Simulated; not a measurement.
Reference: BP (F-43m), PBEsol with spin-orbit coupling, rigid bands (plane waves, PAW); axes and stresses refer to this cell.

```yaml
crystal:
  lattice:
    - [0.00000, 2.26010, 2.26010]
    - [2.26010, 0.00000, 2.26010]
    - [2.26010, 2.26010, 0.00000]
  atoms:
    - { symbol: B, position: [0.00000, 0.00000, 0.00000] }
    - { symbol: P, position: [0.25000, 0.25000, 0.25000] }
```

* **electron conductivity mass**: 0.33 mₑ
* **band gap**: 1.10 eV
* **Seebeck coefficient, n-type 1e19 cm⁻³**: -336 μV/K

```csv
Change,electron conductivity mass,band gap,"Seebeck coefficient, n-type 1e19 cm⁻³"
"functional PBE, cell relaxed with it",0.33 mₑ,1.24 eV,(withheld)
hydrostatic pressure 10 GPa,0.34 mₑ,1.02 eV,-341 μV/K
hydrostatic pressure 2 GPa,(withheld),1.08 eV,-337 μV/K
uniaxial stress zz = -1 GPa (compression positive),0.33 mₑ,1.07 eV,-322 μV/K
uniaxial stress zz = -2 GPa (compression positive),(withheld),1.05 eV,-307 μV/K
uniaxial stress zz = 1 GPa (compression positive),0.33 mₑ,1.05 eV,(withheld)
```

Complete the blanks.


- functional PBE, cell relaxed with it, Seebeck coefficient, n-type 1e19 cm⁻³: -337 μV/K
- hydrostatic pressure 2 GPa, electron conductivity mass: 0.33 mₑ
- uniaxial stress zz = -2 GPa (compression positive), electron conductivity mass: 0.33 mₑ
- uniaxial stress zz = 1 GPa (compression positive), Seebeck coefficient, n-type 1e19 cm⁻³: -319 μV/K

Masses are for dilute carriers at 300 K, harmonic means over directions unless an axis is named. Seebeck coefficients are for the stated density at 300 K, with one relaxation time for all states and whether or not that doping can be reached. Stresses and pressures are the targets of the relaxation.  The structure type is held under load, also where the real crystal would transform.
